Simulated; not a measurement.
Starting geometry of a relaxation of a model of amorphous Ti₂₀O₃₈, as a machine-learned potential (CHGNet) left it. It is a model cell: composition and starting density were chosen by hand, and all elements were melted together. Formal charges leave 4 electrons over.

```
CELL_PARAMETERS angstrom
      9.28323     0.00000     0.00000
      0.00000     9.28323     0.00000
      0.00000     0.00000     9.28323
ATOMIC_POSITIONS crystal
  Ti 0.21965 0.49241 0.55354
  Ti 0.76206 0.13320 0.92122
  Ti 0.31840 0.91521 0.88418
  Ti 0.77147 0.45671 0.90747
  Ti 0.31699 0.07017 0.50068
  Ti 0.40005 0.52917 0.88742
  Ti 0.99988 0.27884 0.46940
  Ti 0.39688 0.55457 0.27256
  Ti 0.36145 0.22527 0.11803
  Ti 0.99232 0.35405 0.11102
  Ti 0.81564 0.61190 0.59872
  Ti 0.68246 0.26631 0.58067
  Ti 0.62298 0.79371 0.85969
  Ti 0.34543 0.22746 0.77340
  Ti 0.44554 0.72957 0.57189
  Ti 0.09740 0.78260 0.42712
  Ti 0.67853 0.29224 0.22882
  Ti 0.85097 0.87470 0.12627
  Ti 0.51075 0.90764 0.22438
  Ti 0.14170 0.68451 0.10722
  O  0.63966 0.16965 0.07788
  O  0.92519 0.28858 0.94062
  O  0.70114 0.92708 0.24611
  O  0.91345 0.27486 0.28553
  O  0.48488 0.87470 0.01902
  O  0.90208 0.02980 0.02529
  O  0.20251 0.26036 0.49583
  O  0.64836 0.72239 0.64581
  O  0.69666 0.29888 0.80249
  O  0.50883 0.70817 0.27006
  O  0.77359 0.43927 0.11465
  O  0.27275 0.43696 0.73780
  O  0.31474 0.10258 0.95915
  O  0.92407 0.75375 0.50895
  O  0.01593 0.47153 0.52035
  O  0.71989 0.45086 0.52343
  O  0.39448 0.07770 0.25984
  O  0.16764 0.82370 0.95963
  O  0.28599 0.02764 0.70448
  O  0.32789 0.59086 0.06230
  O  0.44673 0.89907 0.47271
  O  0.21988 0.70027 0.57566
  O  0.65702 0.19658 0.39836
  O  0.47737 0.21254 0.62512
  O  0.01252 0.80213 0.22358
  O  0.41487 0.53683 0.48071
  O  0.87605 0.56396 0.77667
  O  0.41512 0.74792 0.78288
  O  0.77208 0.75692 0.99186
  O  0.48759 0.37479 0.22472
  O  0.18455 0.29689 0.14979
  O  0.68239 0.98233 0.82039
  O  0.59612 0.56627 0.89288
  O  0.42199 0.33795 0.94018
  O  0.20190 0.62501 0.30633
  O  0.87703 0.19626 0.59258
  O  0.15389 0.96942 0.44044
  O  0.02851 0.54407 0.05101
```

The numbers are results of PBE, scalar-relativistic without spin-orbit coupling (plane waves to 420 eV, PAW), not measurements. Sampling: the zone centre alone; Fermi-Dirac width 0.02 eV; no spin polarisation. One k-point is coarse where levels lie close to the Fermi energy, as here: forces can move by some tenths of an eV/Å on a denser mesh. The cell may change its volume, not its shape.

Bonds are counted up to Ti-Ti 3.12 Å, Ti-O 2.38 Å, O-O 1.58 Å. Two cations that share two anions don't count as bonded, nor two that share one unless they lie closer than Ti-Ti 3.04 Å.

Problem. What does the relaxation do?

Solution. The energy falls by 11 meV/atom in 13 steps, and the largest force component goes from 0.87 to 0.027 eV/Å. The calculation finished and met its thresholds. The volume changes by -1.4 %, to 789.0 Å³ (the energy change holds a step of up to some meV/atom where a fresh plane-wave basis is taken at the new cell). Stress components of up to 1.5 GPa stay. Mean coordination at one set of cut-offs (metal atoms count anions alone where O, N, F or Cl are present): Ti 4.90 to 4.90, O 2.58 to 2.58. A later run seeded with moments kept them and lay lower, so this end isn't the lowest state found.

Problem. Which 12 atoms move most, and how (Å, apart from the cell's own change and a common shift)?

Solution. 
```tsv
atom	dx	dy	dz
O55	0.16	0.28	-0.13
O44	0.13	0.25	0.19
O32	-0.15	-0.23	0.15
O41	-0.18	-0.13	-0.19
O30	0.21	-0.06	-0.10
O39	0.20	0.01	-0.05
Ti5	-0.08	-0.10	-0.16
O49	-0.15	-0.01	0.14
Ti1	0.12	-0.06	0.12
O23	-0.01	0.07	0.16
Ti19	0.01	-0.01	0.17
Ti8	0.07	0.07	-0.14
```
